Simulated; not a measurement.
## Worked sum: formation energy of the neutral V_N in TaN (rock salt, Fm-3m)

We look at the formation energy of the neutral V_N in TaN (rock salt, Fm-3m). Reaction: 8 TaN (rock salt) → cell A + 1/2 N2 (gas).

A: a supercell of 16 sites of TaN (rock salt, Fm-3m) with one empty N site amid 6 Ta; partly filled levels (a metallic host or states in the gap) with PBE; an odd number of electrons; spin state with PBE: no moments.

Method: PAW, neutral cells at 0 K with nuclei at rest, on structures from PBE. The program runs with its default PAW set. Other levels take these structures. The lattices are those relaxed with PBE, so at other levels the solids can be strained, which adds to the spread. A dispersion term (D3(BJ), or D4 for r2SCAN) was computed beside these levels and is taken off wherever the name lacks it. Spin-orbit coupling is left out. The cell is small for its defects, so this is an ordered compound on the host's lattice rather than an isolated defect. The value holds for the reservoirs listed; other chemical potentials shift it. Cell A relaxed to symmetry Cm, with atoms only slightly off more symmetric positions; other distortions may lie lower. Rock-salt TaN is itself a metastable phase.

Total energies of the cells in eV, at zero smearing width. They compare only within one column; the weights balance every element.

```json
[
 {"cell": "A: TaN:V_N", "atoms": "15", "weight": "+1", "PBE": "-82159.28556", "PBEsol": "-81117.11904"},
 {"cell": "TaN (rock salt)", "atoms": "16", "weight": "−1", "PBE": "-82543.30722", "PBEsol": "-81496.29151"},
 {"cell": "N2 (gas)", "atoms": "2", "weight": "+1/2", "PBE": "-768.02626", "PBEsol": "-756.94351"}
]
```

PBE: (-82159.28556) − (-82543.30722) + 1/2 × (-768.02626) = 0.009 eV.

PBEsol: (-81117.11904) − (-81496.29151) + 1/2 × (-756.94351) = 0.701 eV.

What follows from the PBE value: The value above is the N-rich limit, with N2 (gas) as reservoir. The host forms with -0.83 eV/atom at this level, so before it gives way to its other element Δμ(N) can go down to -0.83 × 2 = -1.66 eV (other compounds may narrow the range). The defect releases 1 N, so the N-poor limit is 0.01 + 1 × (-1.66) = -1.65 eV.
